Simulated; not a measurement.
Consider CsSnI3 in the cubic perovskite structure (space group Pm-3m, No. 221; a = 6.271 Å). Axes: x, y, z lie along the cube axes.

Level of theory: DFT with PBE, PAW potentials and a 420 eV plane-wave cutoff, no SOC.

For the base:

- Band gap: 0.45 eV

One thing is altered: uniaxial strain ε_zz = +2.40 %, all other strain components held at zero, atoms relaxed at fixed cell.

Estimate the effect on the stress.

The stress (xx, yy, zz, yz, xz, xy; compression positive) comes out as (-0.01, -0.01, -0.66, 0.00, 0.00, 0.00) GPa.

What happens to the electron mass?

The electron mass amounts to 0.041 mₑ along z, 0.72 mₑ across (at R).

What does the calculation give for the energy relative to the base after the change?

The energy rises by 2.2 meV/atom.

Predict the new band gap.

The band gap remains 0.45 eV.

With I present, leaving out spin-orbit coupling can change the band edges. Masses are band curvatures over ±0.01 Å⁻¹ around the edge. Stability against distortions was not tested. Many cubic perovskites are stable only at high temperature; tilts and polar distortions were not tested.
